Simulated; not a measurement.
Substrate model: Si(100) 2x1 dimer surface, one row of 4 dimers, 5 layers, bottom layer H-capped and fixed, every top atom capped by H; cell 7.7 x 15.3 Å; H removed to leave two bare sites on neighbouring dimers; about 5 Å thick over its heavy atoms, 24 atoms held; the lower dihydride is canted and the layers over it are shifted sideways by a few tenths of an Å, alike in all states. Level of theory: PBE-D3(BJ) (plane waves to 420 eV, PAW). k mesh 2 x 1 x 1. Some slab states, those with an expected open shell, are spin-polarised and the others are not. A thicker slab, a larger cell or a denser mesh can move such energies by a tenth of an eV or more. Energies are static: no zero-point or thermal part. Relaxed states are local minima reached from one prepared geometry each.

One AlCl3 a cell is brought to Si(100)-2x1:H with two bare sites on neighbouring dimers. Relaxed result near the molecule:

| atom | x (Å) | y (Å) | z (Å) |
|---|---|---|---|
| Si(3) | 4.038 | 4.543 | 7.459 |
| Si(33) | 4.083 | 8.247 | 7.674 |
| H(59) | 8.778 | 8.288 | 8.983 |
| Al(a0) | 4.691 | 7.367 | 9.888 |
| Cl(a1) | 4.890 | 4.874 | 9.447 |
| Cl(a2) | 3.067 | 7.295 | 11.246 |
| Cl(a3) | 6.632 | 7.670 | 10.679 |

Q: What is the energy change on arrival against the free AlCl3 and the slab before, and how much of it is dispersion?

A: -2.46 eV (negative: bound); the D3 term gives -0.41 eV of it. Bonds to the surface: Si(3)-Cl(a1) 2.19 Å, Si(33)-Al(a0) 2.46 Å. A bond of the molecule or of the site has already stretched, broken or formed on arrival.

Here AlCl3 is the monomer.
